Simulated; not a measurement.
CO on the 1x1 (111) surface of fcc Cu, one in a 1x1 cell, energies for each (5.7 Å²). Energies are against CO(g), without zero-point or thermal terms; each row is named by its start.

Calculation: PBE (plane waves to 420 eV, PAW).

Q: Which site gives the lowest adsorption energy at this full coverage?
A) top Cu
B) hollow Cu-Cu-Cu over Cu at depth 2.1 Å
C) hollow Cu-Cu-Cu over Cu at depth 4.1 Å
D) bridge Cu-Cu (span 2.6 Å)

A: A, top Cu. Adsorption energies: top Cu 0.23 eV; bridge Cu-Cu (span 2.6 Å) 0.35 eV; hollow Cu-Cu-Cu over Cu at depth 4.1 Å 0.36 eV; hollow Cu-Cu-Cu over Cu at depth 2.1 Å 0.36 eV. All are positive, so no site binds CO against the gas here: the molecules stand only 2.6 Å apart and repel each other. The order of sites needn't hold at low coverage.
